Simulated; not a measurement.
CaO (Fm-3m) under biaxial stress in (001) (compression positive): electron conductivity mass by r2SCAN, rigid bands (plane waves, PAW, scalar-relativistic). The unloaded cell, whose axes the loads refer to:

```cif
data_CaO
_chemical_formula_sum 'Ca1 O1'
_space_group_name_H-M_alt 'P 1'
_space_group_IT_number 1
_cell_length_a 3.37088
_cell_length_b 3.37088
_cell_length_c 3.37088
_cell_angle_alpha 60.000
_cell_angle_beta 60.000
_cell_angle_gamma 60.000
loop_
_space_group_symop_operation_xyz
  'x, y, z'
loop_
_atom_site_label
_atom_site_type_symbol
_atom_site_fract_x
_atom_site_fract_y
_atom_site_fract_z
_atom_site_occupancy
Ca1 Ca 0.00000 0.00000 0.00000 1
O1 O 0.50000 0.50000 0.50000 1
```

| biaxial stress in (001) (compression positive) (GPa) | volume per atom (Å³) | electron conductivity mass (mₑ) |
|---|---|---|
| -6.6 | 14.20 | 0.585 |
| -4.4 | 13.94 | 0.578 |
| -2.2 | 13.73 | 0.573 |
| 0 | 13.54 | ? |
| 2.2 | 13.38 | 0.563 |
| 4.4 | 13.24 | 0.559 |
| 6.6 | 13.11 | 0.555 |

Fit a straight line to ln(electron conductivity mass) against the load over the rows given, and predict the row at 0 GPa.

The means are x̄ = 0.000 GPa and ȳ = -0.5643; Σ(x − x̄)(y − ȳ) = -0.5332 and Σ(x − x̄)² = 135.5, so the slope is -0.393 % per GPa, and the rows given lie within 0.22 % of the line. At 0 GPa the line gives 0.569 mₑ; the calculation gives 0.566 mₑ, 0.48 % from it.

Masses are for dilute carriers at 300 K, harmonic means over directions unless an axis is named. Spin-orbit coupling is left out. Stresses and pressures are the targets of the relaxation. The structure type is held at every load. Geometry: cell and atoms relaxed with PBEsol.
